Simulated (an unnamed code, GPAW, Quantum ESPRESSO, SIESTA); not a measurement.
# Code comparison for GeTe (R3m, 2 atoms in the cell)

Self-consistent single point.

```xyz
2
Lattice="2.0543 1.1860 3.6084 -2.0543 1.1860 3.6084 0.0000 -2.3721 3.6084" Properties=species:S:1:pos:R:3 pbc="T T T"
Ge     0.0000     0.0000    10.7411
Te     0.0000     0.0000     5.7241
```

Shared settings, as the unnamed code writes them: kpoints.mp_grid.grid = 1 1 1; scf.occupations.method = fixed. Potentials and cutoffs stand in the table.

```tsv
code	model	pressure (GPa)	largest force (eV/Å)	cutoff
SIESTA	GGA PBE, numerical atomic orbitals TZP, PseudoDojo PBE standard norm-conserving potentials (rewritten from UPF to PSML)	52.49	3.479	grid 350 Ry
GPAW	PBE, GPAW PAW datasets PBE (gpaw-data 1.0.1)	56.00	2.690	550 eV
Quantum ESPRESSO	PBE, PSlibrary PAW (PBE) pseudopotentials	57.27	2.648	40 Ry
unnamed code	PBE, PAW files	54.92	2.672	default
```

Size of the force on each atom (eV/Å): Sizes of forces hide their directions.

```csv
code,Ge1,Te2
SIESTA,3.479,3.473
GPAW,2.690,2.683
Quantum ESPRESSO,2.648,2.648
unnamed code,2.672,2.672
```

On the unnamed code's run: spin-orbit coupling is off.

The spread over the programs that give each value: pressure within 4.78 GPa; largest force within 0.831 eV/Å.

SIESTA uses small atom-centred bases, whose incompleteness enters pressures, forces and empty levels differently from a plane-wave cutoff. The unnamed code's pressure is given at a fixed set of plane waves, as the other plane-wave codes print theirs. In the force vectors, SIESTA (by 0.807) lies more than 0.08 eV/Å from the median of the plane-wave programs.

On the base mesh (10 10 10) the same programs gave: the unnamed code pressure 4.23 GPa, gap on the mesh 0.472 eV; Quantum ESPRESSO pressure 4.27 GPa, gap on the mesh 0.471 eV; GPAW pressure 3.96 GPa; SIESTA pressure 5.50 GPa.

The values differ from the base mesh's, so the mesh still matters here: the table compares the programs at equal settings.

The starting cell comes from a database of computed structures (which also holds hypothetical and non-ambient phases and stackings), without a prior relaxation at this level. Its lattice was rescaled by a random factor within 2.5 % of one.

Left out of this page: CP2K (on another mesh); Elk and FLEUR (not drawn, or without a comparable value).

Keys are those of the unnamed code.
